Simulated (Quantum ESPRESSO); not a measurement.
One base run on Ca6Br2N3Cl (P-3m1, 12 atoms in the cell) and variants with one to three settings moved

```
Ca6Br2N3Cl
1.0
    3.70077     0.00000     0.00000
   -1.85038     3.20496     0.00000
    0.00000     0.00000    20.51450
Ca Br N Cl
6 2 3 1
Direct
  0.66667   0.33333   0.10282
  0.33333   0.66667   0.89718
  0.33333   0.66667   0.44062
  0.66667   0.33333   0.55938
  0.00000   0.00000   0.77756
  0.00000   0.00000   0.22244
  0.66667   0.33333   0.33191
  0.33333   0.66667   0.66809
  0.33333   0.66667   0.16268
  0.66667   0.33333   0.83732
  0.00000   0.00000   0.50000
  0.00000   0.00000   0.00000
```

Base run A: LDA (PW92), PseudoDojo standard norm-conserving (LDA) pseudopotentials in Quantum ESPRESSO, self-consistent single point.

Its settings: ecutwfc = 85 Ry; occupations = smearing; smearing = gauss; degauss = 0.0036749 Ry; potentials = {Ca: Ca.upf, Br: Br.upf, N: N.upf, Cl: Cl.upf}; K_POINTS = automatic 4 4 1 0 0 0; conv_thr = 1e-10 Ry.

The starting cell comes from a database of computed structures (which also holds hypothetical and non-ambient phases and stackings), without a prior relaxation at this level. In the base run, with a pressure of about -5 GPa the cell is away from its equilibrium volume at this level.

ΔF is the free energy per atom less that of run A. A dash stands where there is no value to compare (another energy zero or no entropy term, no result, no spin, no clean gap, or a mesh too coarse for one). Total energies depend on the potentials, the functional and any Hubbard or dispersion term, so they are compared only between runs that share all of them.

Runs C sample the zone with one or two k-points, far too few for so small a cell.

Runs:
- B: ecutwfc: 85 Ry → 51 Ry
- C: K_POINTS: automatic 4 4 1 0 0 0 → automatic 1 1 1 0 0 0
- D: ecutwfc: 85 Ry → 40 Ry; pseudopotentials: {Ca: Ca.upf, Br: Br.upf, N: N.upf, Cl: Cl.upf} → {Ca: ca_lda_v1.uspp.F.UPF, Br: br_lda_v1.4.uspp.F.UPF, N: n_lda_v1.2.uspp.F.UPF, Cl: cl_lda_v1.4.uspp.F.UPF}; ecutrho: default → 200 Ry [LDA (PZ)]
- E: mixing_beta: default → 0.6
- F: force_symmorphic: default → true

```csv
run,ΔF (meV/atom),pressure (GPa),largest force (eV/Å),gap on the mesh (eV),k-points
A,0.00,-5.34,0.196,2.325,4
B,90.1,-9.24,0.193,2.328,4
C,1113.1,3.35,4.068,–,1
D,–,-5.26,0.185,2.323,4
E,0.00,-5.34,0.196,2.325,4
F,0.00,-5.34,0.196,2.325,4
```

Run C against A: The free energy rises by 1.11 eV/atom, the pressure goes from -5.34 to 3.35 GPa and the largest force goes from 0.196 to 4.068 eV/Å.

Run B against A: The free energy goes up by 90.1 meV/atom, the pressure goes from -5.34 to -9.24 GPa, the largest force moves little (0.196 to 0.193 eV/Å) and the gap on the mesh hardly changes (2.325 to 2.328 eV).
